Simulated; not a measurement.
# Point defect Si on the N site (Si_N) in metastable zinc-blende InN

Method: PBE, PAW (plane waves to 420 eV). Details: 64-site cell; 2×2×2 shifted k-points; start: the N site; no spin–orbit coupling; finite-size errors of tenths of an eV. PBE closes the band gap of InN, and the shifted mesh leaves out Γ, where the conduction band is lowest, so the moment may change on a mesh with Γ.

Neighbours after relaxation, in Å: of the Si atom: In 2.46, In 2.46, In 2.46, In 2.50.

```
charge  moment (μB)  largest move off a lattice site (Å)
------  -----------  -----------------------------------
0               1.0                                 0.30
```
